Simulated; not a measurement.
A frame of ab initio MD of amorphous Si66 on silicon (001) on the last leg of its preparation, 1312 fs into this leg, thermostat set to 832 K, at a set volume with the crystal's middle layers (Si19 to Si63) held and its outer layers free. The leg lasts 1.3 ps and starts with fresh velocities, so the frame isn't in equilibrium. It is a model cell: composition and starting density were chosen by hand.

```
CELL_PARAMETERS angstrom
     11.60360     0.00000     0.00000
      0.00000    11.60360     0.00000
      0.00000     0.00000    23.34287
ATOMIC_POSITIONS crystal
  Si 0.00247 0.15664 0.00344
  Si 0.00621 0.49728 0.00956
  Si 0.01357 0.82081 0.99912
  Si 0.34050 0.13415 0.00677
  Si 0.32133 0.46262 0.02753
  Si 0.34209 0.82217 0.00240
  Si 0.65481 0.17490 0.00804
  Si 0.68420 0.51478 0.00571
  Si 0.68377 0.81376 0.01721
  Si 0.17190 0.15064 0.06870
  Si 0.16264 0.49886 0.07798
  Si 0.16501 0.83694 0.06270
  Si 0.50547 0.16247 0.06925
  Si 0.50391 0.50195 0.06905
  Si 0.49474 0.82726 0.07192
  Si 0.83386 0.16705 0.06188
  Si 0.84166 0.50189 0.07020
  Si 0.85365 0.81374 0.06799
  Si 0.16667 0.00000 0.13002
  Si 0.16667 0.33334 0.13002
  Si 0.16667 0.66669 0.13002
  Si 0.50002 0.00000 0.13002
  Si 0.50002 0.33334 0.13002
  Si 0.50002 0.66669 0.13002
  Si 0.83336 0.00000 0.13002
  Si 0.83336 0.33334 0.13002
  Si 0.83336 0.66669 0.13002
  Si 0.00000 0.00000 0.18858
  Si 0.00000 0.33334 0.18858
  Si 0.00000 0.66669 0.18858
  Si 0.33334 0.00000 0.18858
  Si 0.33334 0.33334 0.18858
  Si 0.33334 0.66669 0.18858
  Si 0.66669 0.00000 0.18858
  Si 0.66669 0.33334 0.18858
  Si 0.66669 0.66669 0.18858
  Si 0.00000 0.16667 0.24718
  Si 0.00000 0.50002 0.24718
  Si 0.00000 0.83336 0.24718
  Si 0.33334 0.16667 0.24718
  Si 0.33334 0.50002 0.24718
  Si 0.33334 0.83336 0.24718
  Si 0.66669 0.16667 0.24718
  Si 0.66669 0.50002 0.24718
  Si 0.66669 0.83336 0.24718
  Si 0.16667 0.16667 0.30575
  Si 0.16667 0.50002 0.30575
  Si 0.16667 0.83336 0.30575
  Si 0.50002 0.16667 0.30575
  Si 0.50002 0.50002 0.30575
  Si 0.50002 0.83336 0.30575
  Si 0.83336 0.16667 0.30575
  Si 0.83336 0.50002 0.30575
  Si 0.83336 0.83336 0.30575
  Si 0.16667 0.00000 0.36435
  Si 0.16667 0.33334 0.36435
  Si 0.16667 0.66669 0.36435
  Si 0.50002 0.00000 0.36435
  Si 0.50002 0.33334 0.36435
  Si 0.50002 0.66669 0.36435
  Si 0.83336 0.00000 0.36435
  Si 0.83336 0.33334 0.36435
  Si 0.83336 0.66669 0.36435
  Si 0.99887 0.02237 0.43019
  Si 0.99409 0.33656 0.42409
  Si 0.98968 0.67335 0.42787
  Si 0.32672 0.99837 0.42366
  Si 0.34535 0.31291 0.42848
  Si 0.32374 0.65169 0.42137
  Si 0.66183 0.99087 0.41560
  Si 0.67287 0.34759 0.42061
  Si 0.66690 0.68799 0.42329
  Si 0.00462 0.18392 0.49801
  Si 0.99523 0.50420 0.47983
  Si 0.97491 0.84764 0.48770
  Si 0.31503 0.16083 0.49093
  Si 0.34452 0.47114 0.48555
  Si 0.31766 0.79424 0.48412
  Si 0.65150 0.16689 0.46645
  Si 0.66115 0.52426 0.47470
  Si 0.66416 0.83975 0.48681
  Si 0.03971 0.33177 0.84468
  Si 0.29306 0.10272 0.79772
  Si 0.13810 0.17939 0.65288
  Si 0.48922 0.76244 0.54745
  Si 0.71260 0.55515 0.70557
  Si 0.80200 0.16177 0.53752
  Si 0.85151 0.37725 0.68180
  Si 0.61084 0.16996 0.68104
  Si 0.27801 0.88161 0.69423
  Si 0.51423 0.60275 0.68917
  Si 0.39522 0.25515 0.82168
  Si 0.37421 0.45089 0.74072
  Si 0.08413 0.33987 0.93979
  Si 0.10291 0.50726 0.80140
  Si 0.07301 0.84911 0.83780
  Si 0.12733 0.55097 0.54864
  Si 0.21230 0.34472 0.69761
  Si 0.15942 0.21356 0.55249
  Si 0.58205 0.17139 0.81265
  Si 0.79288 0.03980 0.89217
  Si 0.44337 0.86764 0.85289
  Si 0.49057 0.16378 0.53702
  Si 0.57038 0.97097 0.78590
  Si 0.98680 0.98034 0.93908
  Si 0.61566 0.33292 0.96033
  Si 0.73974 0.23530 0.88948
  Si 0.74792 0.36433 0.76120
  Si 0.40206 0.57703 0.88282
  Si 0.92697 0.85852 0.76835
  Si 0.77103 0.16828 0.73937
  Si 0.54655 0.33125 0.74606
  Si 0.01032 0.65242 0.86834
  Si 0.81892 0.62925 0.62540
  Si 0.96636 0.92275 0.67656
  Si 0.24525 0.41118 0.56680
  Si 0.28941 0.81975 0.79397
  Si 0.76870 0.96804 0.79777
  Si 0.62612 0.83034 0.71018
  Si 0.30114 0.07939 0.68679
  Si 0.02002 0.48560 0.70015
  Si 0.08641 0.64517 0.95815
  Si 0.78051 0.32971 0.59602
  Si 0.49451 0.56042 0.52875
  Si 0.71929 0.69019 0.78363
  Si 0.28310 0.30955 0.96517
  Si 0.82198 0.49919 0.54125
  Si 0.11795 0.80814 0.64414
  Si 0.57266 0.29298 0.60040
  Si 0.81116 0.92372 0.53739
  Si 0.78659 0.83809 0.63291
  Si 0.47884 0.05236 0.62785
  Si 0.56294 0.70854 0.85777
  Si 0.63590 0.98667 0.95698
  Si 0.82575 0.62538 0.86778
  Si 0.03150 0.62447 0.62754
  Si 0.10799 0.19960 0.76705
  Si 0.13868 0.78875 0.53811
  Si 0.85444 0.40949 0.83791
  Si 0.46695 0.84592 0.64424
  Si 0.46571 0.45872 0.61663
  Si 0.29322 0.60048 0.79907
  Si 0.43526 0.97599 0.93733
  Si 0.44229 0.37751 0.90088
  Si 0.30330 0.64063 0.96786
  Si 0.96081 0.11996 0.70720
  Si 0.69759 0.67718 0.93808
```

Level of theory: PBE, scalar-relativistic without spin-orbit coupling (plane waves to 420 eV, PAW). Sampling: the zone centre alone; Fermi-Dirac width 0.1 eV; no spin polarisation. One k-point is coarse where levels lie close to the Fermi energy, as here: forces can move by some tenths of an eV/Å on a denser mesh.

Question: List the forces that the calculation returns.

Answer: 
```tsv
atom	Fx	Fy	Fz
Si1	1.24	0.32	-0.78
Si2	1.10	-0.90	0.02
Si3	-0.73	-0.44	0.51
Si4	0.19	0.22	-0.05
Si5	1.11	1.22	-0.83
Si6	0.48	0.88	0.73
Si7	0.93	-2.32	0.86
Si8	-1.57	-0.86	-0.33
Si9	-1.15	1.11	-0.89
Si10	-0.50	1.08	-0.61
Si11	-1.08	-0.07	-0.06
Si12	1.12	0.14	0.84
Si13	-1.11	0.14	0.85
Si14	0.51	-0.32	0.05
Si15	0.91	0.02	-0.47
Si16	-0.34	0.14	0.67
Si17	-0.24	-0.38	-0.13
Si18	0.15	1.95	-0.12
Si19	-0.06	-1.06	0.07
Si20	0.00	-1.22	0.16
Si21	0.01	0.90	-0.28
Si22	0.02	-0.34	-0.23
Si23	0.21	-0.04	-0.47
Si24	-0.29	-0.33	0.17
Si25	0.31	-0.50	-1.20
Si26	0.17	-0.33	-0.82
Si27	0.41	-0.88	0.47
Si28	-0.07	0.09	-0.07
Si29	-0.01	-0.25	0.00
Si30	0.01	0.03	0.04
Si31	-0.04	-0.12	-0.04
Si32	-0.04	-0.02	-0.05
Si33	-0.02	-0.01	0.01
Si34	-0.02	-0.10	-0.17
Si35	-0.09	-0.17	-0.10
Si36	-0.12	-0.03	-0.07
Si37	0.00	0.01	0.02
Si38	0.11	0.01	-0.01
Si39	-0.07	0.04	-0.03
Si40	0.06	0.04	0.00
Si41	-0.06	0.16	0.00
Si42	0.04	0.04	-0.02
Si43	0.05	0.06	-0.02
Si44	0.11	-0.07	-0.02
Si45	0.09	0.13	0.02
Si46	-0.04	0.05	0.02
Si47	-0.08	-0.05	0.07
Si48	-0.05	0.01	0.06
Si49	0.07	0.03	-0.05
Si50	-0.17	0.01	0.06
Si51	-0.36	-0.05	-0.07
Si52	-0.11	-0.14	0.02
Si53	-0.01	-0.01	-0.01
Si54	0.33	-0.13	-0.04
Si55	-0.78	0.23	0.35
Si56	0.37	-0.13	0.83
Si57	-1.35	0.17	-0.01
Si58	-1.38	0.08	-0.61
Si59	0.60	-0.20	-0.14
Si60	-0.38	0.19	0.31
Si61	0.51	0.20	0.27
Si62	0.31	0.08	-0.45
Si63	-0.25	0.36	-0.07
Si64	0.45	-0.82	-0.29
Si65	0.97	-0.48	0.34
Si66	0.32	0.59	-0.77
Si67	0.59	-1.10	1.03
Si68	-0.88	0.32	-1.39
Si69	0.87	-1.73	-0.26
Si70	0.37	0.35	1.09
Si71	-1.41	0.01	0.11
Si72	0.41	-0.26	-1.09
Si73	-2.55	-0.07	-1.89
Si74	-1.08	0.06	0.52
Si75	0.38	0.14	-0.50
Si76	0.02	-0.71	-0.44
Si77	-0.43	1.30	-1.05
Si78	0.19	2.72	1.06
Si79	0.03	-0.03	1.20
Si80	0.59	-1.35	1.24
Si81	-1.39	0.27	0.11
Si82	0.17	0.06	-1.23
Si83	-1.41	-1.12	-1.18
Si84	0.13	-0.10	-0.66
Si85	-0.11	0.66	-0.84
Si86	0.05	0.13	-0.17
Si87	1.54	-1.02	-0.80
Si88	1.35	0.53	0.17
Si89	-1.12	0.59	-0.13
Si90	1.05	-1.15	0.00
Si91	-0.42	-0.54	0.27
Si92	1.46	1.80	0.33
Si93	0.57	-0.13	-0.29
Si94	-0.68	-0.90	2.39
Si95	-0.61	0.90	0.00
Si96	0.24	-0.40	0.59
Si97	-0.89	2.47	-0.13
Si98	-1.73	0.62	0.35
Si99	1.38	0.60	0.54
Si100	0.52	0.03	0.59
Si101	0.45	-0.71	0.81
Si102	0.34	0.99	-0.71
Si103	0.74	-0.57	-0.08
Si104	-0.29	-0.40	-0.22
Si105	-0.52	0.55	-0.74
Si106	0.31	1.79	-1.48
Si107	-0.49	1.33	-1.03
Si108	-1.29	-0.25	0.19
Si109	0.41	0.16	-0.11
Si110	-0.39	-0.17	0.31
Si111	0.24	-1.31	0.59
Si112	0.08	-0.65	-0.29
Si113	2.68	0.71	-1.37
Si114	0.62	0.60	-0.20
Si115	-1.06	-0.24	-0.32
Si116	1.52	-1.59	1.10
Si117	-1.61	-0.68	-0.25
Si118	0.49	0.98	0.02
Si119	0.30	0.13	-0.54
Si120	0.41	0.22	0.25
Si121	1.83	-0.45	0.82
Si122	0.31	0.89	0.39
Si123	-1.15	-0.19	-1.68
Si124	0.85	-0.22	0.56
Si125	0.13	0.37	-0.22
Si126	0.79	0.45	-0.73
Si127	-0.29	0.27	-0.63
Si128	0.22	-0.02	-0.84
Si129	0.59	0.89	0.61
Si130	0.07	0.26	1.20
Si131	0.37	0.23	0.37
Si132	-0.21	-0.23	0.12
Si133	0.01	-1.28	0.84
Si134	0.84	0.30	0.71
Si135	-1.21	-1.18	-0.76
Si136	-0.71	0.02	1.12
Si137	0.53	0.67	0.87
Si138	0.85	-0.65	0.48
Si139	-0.68	-0.25	1.95
Si140	-0.36	-0.16	-0.09
Si141	-0.62	0.32	-0.38
Si142	-0.67	-0.18	0.07
Si143	-1.01	-0.17	1.24
Si144	-0.73	-0.59	0.61
Si145	-0.60	-1.07	-0.40
Si146	1.06	0.24	-0.24
Si147	-1.01	-0.13	1.01
```
(forces in eV/Å)
